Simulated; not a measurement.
System: C vacancy in 3C silicon carbide (neutral cell). The step: one C atom jumps into the vacancy from a nearby C site; the atom moves 3.18 Å along (0.00, -0.51, -0.51) of the unit cell; the moving atom starts with neighbours 2 Si at 1.88, 2 Si at 1.89 Å and ends with 2 Si at 1.88, 2 Si at 1.89 Å. DFT values are from the program (plane-wave PAW, 420 eV unless said) in a cell of 64 host sites, spin-restricted, static, with no finite-size correction. The charge state is imposed; whether it is stable for some Fermi level was not computed. Forms of the defect that were not tried may lie lower. For the PBE band: the saddle point's order was not checked, and it lies on a symmetry element of the cell, where a band can be held.

| Level | Forward barrier (eV) | Cost of the band or of the saddle's single point |
|---|---|---|
| CHGNet universal potential (has no charge state), its own band | 2.86 | - |
| PBE, a 2×2×2 k-point mesh shifted by half a step, band relaxed | 3.73 | roughly 50 core-minutes |
| PBE, a 3×3×3 k-point mesh shifted by half a step, same geometries | 3.70 | about 2.1 core-minutes (a rough figure) |
| r2SCAN at 500 eV, a 2×2×2 k-point mesh shifted by half a step, same geometries | ___ | roughly 90 core-seconds |

Complete the blanks.


- r2SCAN at 500 eV, a 2×2×2 k-point mesh shifted by half a step, same geometries, Forward barrier (eV): 4.08

The program is an electronic-structure code.
